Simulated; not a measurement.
Polymorphs of TiSi2, the program with PBEsol, DFPT electron-phonon coupling, linearised Boltzmann equation; geometry: relaxed with this functional, without spin-orbit coupling.
- Fddd, primitive cell of 6: a = 5.898 Å, b = 4.875 Å, c = 4.727 Å, α = 75.78°, β = 53.24°, γ = 50.98°
- Cmcm, primitive cell of 6: a = b = 6.898 Å, c = 3.557 Å, α = β = 90.00°, γ = 150.46°

| Space group | volume per atom (Å³) | resistivity at 300 K | electron-phonon coupling λ | logarithmic mean phonon energy |
|---|---|---|---|---|
| Fddd | 13.8 | ___ | 0.27 | ___ |
| Cmcm | 13.9 | 19.4 μΩ·cm | 0.188 | 32 meV |

### Question
Some entries are withheld; supply them.

### Answer

- Fddd, resistivity at 300 K: 10.9 μΩ·cm
- Fddd, logarithmic mean phonon energy: 31 meV

Metals; harmonic phonons alone scatter; means over directions. Halving the electron mesh moves these values by up to 10 %; q meshes are mostly untested. Spin-orbit coupling is left out.

TiSi2 (Cmcm) is not the form stable at room temperature and pressure; it is a metastable, high-pressure, high- or low-temperature or hypothetical form.
